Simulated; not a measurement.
CdS (P6_3mc), r2SCAN, rigid bands run with an electronic-structure code. Condition of this run: functional r2SCAN on the same cell. Band gap 1.70 eV, N_c = 1.67e18 cm⁻³ and N_v = 6.62e19 cm⁻³ at 300 K, conductivity masses along y (a = (4.12, 0.00, 0.00) Å; b = (-2.06, 3.57, 0.00) Å; c = (0.00, 0.00, 6.71) Å) of 0.177 mₑ (electrons) and 1.09 mₑ (holes). Take k_BT = 0.02585 eV.

Task: Find the intrinsic carrier density and the intrinsic Fermi level.

Result: n_i = √(N_c N_v) exp(−E_g/2k_BT) = 1.05e19 × exp(−32.88) = 5.5e4 cm⁻³. The level lies (k_BT/2) ln(N_v/N_c) = 48 meV from mid-gap (positive towards the conduction band). Each 0.1 eV added to the gap lowers n_i by a factor of 6.9.

Task: A film of it is 3 nm thick, with its normal along the direction named. Estimate the confinement energies in an infinite well.

Result: ħ²π²/(2m t²) = 0.376 eV·nm²/(m/mₑ × t²) gives 236 meV for electrons and 38.3 meV for holes, so the gap would widen to about 1.97 eV. Finite barriers and nonparabolic bands lower this, and with several valleys or bands the heaviest mass along the normal sets the lowest level, not this average.

Task: What thermal injection velocity √(2k_BT/πm) limits a ballistic channel along the direction named?

Result: 1.28e7 cm/s for electrons and 5.15e6 cm/s for holes, a ratio of √(m_h/m_e) = 2.48, for dilute carriers.

Rigid bands with the computed gap; masses take one relaxation time for all states. Spin-orbit coupling is left out; where it splits the top of the valence band, N_v and the p-type Seebeck coefficient come out somewhat high without it. Geometry: cell and atoms relaxed with PBEsol.
